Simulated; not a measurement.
The parent structure is BN in the zinc blende structure (space group F-43m, No. 216).

```
BN
1.0
    0.00000     1.80284     1.80284
    1.80284     0.00000     1.80284
    1.80284     1.80284     0.00000
B N
1 1
Cartesian
  0.00000   0.00000   0.00000
  0.90142   0.90142   0.90142
```

Cartesian axes are those of the cell as printed.

The values are results of PBEsol (plane waves to 420 eV, PAW, no spin-orbit coupling), not measurements.

For the base:

The shortest interatomic distance is 1.561 Å and the pressure comes out as 0.00 GPa.

Modification: biaxial strain −0.42 %, plane normal [111], relaxed out of plane (Cartesian); in-plane vectors clamped, the third vector and the atoms free.

Q: Estimate the effect on the out-of-plane strain.

A: The out-of-plane strain is +0.07 %.

Q: How does this affect the shortest interatomic distance?

A: The shortest interatomic distance shrinks by 0.0055 Å to 1.556 Å.

Q: What happens to the pressure?

A: The pressure (mean of the normal stresses, compression positive) goes from zero to 3.03 GPa.

No phonon test of stability was made.

The program is a first-principles code.
